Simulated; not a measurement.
## Amorphous silicon carbide (Si24C40)

It comes from a melt-quench run on a machine-learned potential (CHGNet), relaxed afterwards by DFT. The hot cell started wider than the set density and was brought back towards it in steps. It is the lowest in DFT energy of 2 quenches. It is a model cell: composition and starting density were chosen by hand, and all elements were melted together. No dispersion term was used. It was annealed in between by ab initio MD, 121 steps of 1.5 fs from 1925 K. Cycles of charging and discharging annealed it further.

Methods: PBE, scalar-relativistic without spin-orbit coupling; r2SCAN, scalar-relativistic without spin-orbit coupling. Geometry, pressure, stress and energy are those of the PBE run. Its sampling: a 2×2×2 Γ-centred mesh; Fermi-Dirac width 0.05 eV; no spin polarisation. Other functionals are single points at the zone centre (r2SCAN at 500 eV), free to take moments where seeds were set. So small a spacing is near the smearing width and the bands' dispersion over the mesh, so it is a value of this cell and mesh.

The number of atoms in the cell comes out as 64. The density (held, not predicted) is 2.66 g/cm³ and the volume per atom is 11.25 Å^3. The pressure on a 2×2×2 Γ-centred mesh comes out as -53.2 kbar and the largest force and stress component on that mesh (the relaxation ran on one k-point at (1/4, 1/4, 1/4)) is 0.29 eV/Å and 6.9 GPa. The energy relative to 6H silicon carbide + graphite (lowest mix at this level among the phases computed, not always the ambient ones) is 0.685 eV/atom. The gap on a 2×2×2 Γ-centred mesh (PBE) is 0.17 eV. The gap at the zone centre (PBE) comes out as 0.31 eV and the level spacing at the Fermi energy at the zone centre (r2SCAN, a state with unpaired spins) is 0.31 eV.

Cut-offs for bonds: Si-Si 2.66 Å, Si-C 2.28 Å, C-C 1.82 Å.

- Mean coordination of Si = 4.46 (1 with 3, 14 with 4, 6 with 5, 3 with 6)
- Mean coordination of C = 3.62 (15 with 3, 25 with 4)
- Mean Si-C bond = 1.947 Å (spread 0.076 Å, 79 counted)
- Mean C-C bond = 1.504 Å (spread 0.082 Å, 33 counted)

Its density started from a set value of 2.66 g/cm³. The quench (nominally 210 K/ps over its main leg) was far faster than any real one, so the model tends to hold more defects than a real film. Values belong to this one cell and scatter from quench to quench. The volume was held where the preparation left it and the shape relaxed, at a PBE pressure of -5.3 GPa (tension). Stress components on the final sampling reach 6.9 GPa. On a 2×2×2 Γ-centred mesh force components of up to 0.29 eV/Å stay, since the relaxation ran on one k-point at (1/4, 1/4, 1/4). Cycles of charging lowered its energy after that relaxation.
